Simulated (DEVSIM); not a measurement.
Structure: Ni/Ta2O5/p-InP capacitor, at 300 K.

| layer (left to right) | material | thickness (nm) | Na (cm⁻³) |
|---|---|---|---|
| 1 | Ta2O5 | 2.20 | - |
| 2 | InP | 7600 | 6.7e15 |

Metal gate on the left, work function 5.1 eV. Fixed charge at the semiconductor interface 0 cm⁻² (in units of +e); interface traps 3.2e10 cm⁻² eV⁻¹, uniform in energy, neutral level at 0.3 of the gap above the valence band.

Constants are typed, rounded textbook-type inputs, not results; the design itself was drawn at random and stands for no fabricated device. Values at 300 K; Nc and Nv go as T^1.5, mobilities as T to minus their exponent, the gap by Varshni's rule with the affinity fixed.

```tsv
parameter	Ta2O5	InP
gap (eV)	4.4	1.344
affinity (eV)	3.3	4.38
permittivity	24	12.5
Nc (cm⁻³)	-	5.7e17
Nv (cm⁻³)	-	1.1e19
Varshni α (eV/K)	-	0.000363
Varshni β (K)	-	162
```

Model (solved in DEVSIM): 1D Poisson equation in equilibrium, Boltzmann statistics, complete ionisation; no quantum confinement or tunnelling. Metal contacts follow the ideal Schottky-Mott rule: no Fermi-level pinning, no interface dipoles.

Base results: flat-band voltage (V) -0.43; capacitance of the dielectric stack (μF/cm²) 9.66; threshold voltage (band bending 2φF) (V) 0.61; minimum of the low-frequency capacitance (μF/cm²) 0.0311.

Problem. What follows from this one change: gate work function 5.1 → 5.4 eV?

Solution. flat-band voltage -0.43 → -0.13 V; capacitance of the dielectric stack little changed (9.66 μF/cm²); threshold voltage (band bending 2φF) 0.61 → 0.91 V; minimum of the low-frequency capacitance little changed (0.0311 μF/cm²).

Problem. What follows from this one change: Ta2O5 thickness 0.0022 → 0.0026 μm?

Solution. flat-band voltage little changed (-0.43 V); capacitance of the dielectric stack 9.66 → 8.17 μF/cm²; threshold voltage (band bending 2φF) little changed (0.61 V); minimum of the low-frequency capacitance little changed (0.0310 μF/cm²).

Problem. What follows from this one change: interface trap density 3.2e+10 → 1e+11 cm^-2 eV^-1?

Solution. flat-band voltage little changed (-0.43 V); capacitance of the dielectric stack little changed (9.66 μF/cm²); threshold voltage (band bending 2φF) little changed (0.61 V); minimum of the low-frequency capacitance 0.0311 → 0.0419 μF/cm².
